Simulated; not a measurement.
## Al4C3 (R-3m, No. 166): smallest direct gap on the k points sampled by level of theory

No measured gap is given here.

```tsv
level (code)	value (eV)	cell (Å³/atom)
LDA	2.00	11.20
PBEsol	1.93	11.48
r²SCAN	2.40	11.46
G0W0@PBEsol	3.12 ± 0.03	11.42
```

Computed values are for a static lattice.  A ± on a computed value is a rough bar: the spread of its extrapolation, a floor set from checks against published values, or a statistical error. Values are at the level's own equilibrium cell; G0W0@PBEsol at the measured cell. Cutoffs differ between the levels, and so do the k meshes on which the direct gap is sought: 12×12×12 for the density functionals, up to 6×6×6 for G0W0. The program's density-functional and Hartree–Fock values are scalar-relativistic unless marked +SOC, with PAW data made under PBE.

The program is a first-principles code.
